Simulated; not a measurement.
# NaHF2, pressure series

Base system: NaHF2 (space group R-3m, No. 166; a = 3.427 Å, c = 13.714 Å (hexagonal axes)).

Cell and atoms are relaxed at each pressure.

All numbers come from r2SCAN (PAW; 500 eV plane waves; spin-orbit coupling left out), earlier PAW set.

Candidates:
(a) pressure 10 GPa
(b) pressure −1 GPa
(c) pressure 0.7 GPa

For the base:

- Band gap = 7.82 eV

### Question
Order them by band gap, highest first.

### Answer
(a) pressure 10 GPa (8.56 eV), (c) pressure 0.7 GPa (7.89 eV), (b) pressure −1 GPa (7.71 eV)

Load acts through the strain it causes; cell and atoms are relaxed under it. No phonon test of stability was made. Competing high-pressure phases were not computed.
